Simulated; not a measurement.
hcp (Mg type) Mg, the quasi-harmonic free energy with PBEsol density-functional theory (plane waves, PAW). The run noted for some of its cells that some bands missed the eigensolver's tolerance.

```
T (K)  α_a (10⁻⁶/K)  α_c (10⁻⁶/K)  C_P (J/mol/K)  bulk modulus B_T (GPa)     γ
-----  ------------  ------------  -------------  ----------------------  ----
250            23.6          27.9           23.9                    34.1  1.52
300            24.6          29.3           24.8                    33.5  1.53
450            26.9          32.2           26.3                    31.8  1.55
500            27.6          32.9           26.7                    31.2  1.55
550            28.3          33.7           27.1                    30.6  1.56
600            29.0          34.5           27.4              (withheld)  1.57
650            29.7          35.2           27.8                    29.4  1.57
700            30.5          36.0     (withheld)                    28.8  1.58
```

Task: What belongs in the gaps?

Result: 
- 600, bulk modulus B_T (GPa): 30.0
- 700, C_P (J/mol/K): 28.1

Whether this phase is the stable one at each condition was not tested.

The PAW data sets were generated under PBE and serve the other functionals too.

The program is a first-principles code.
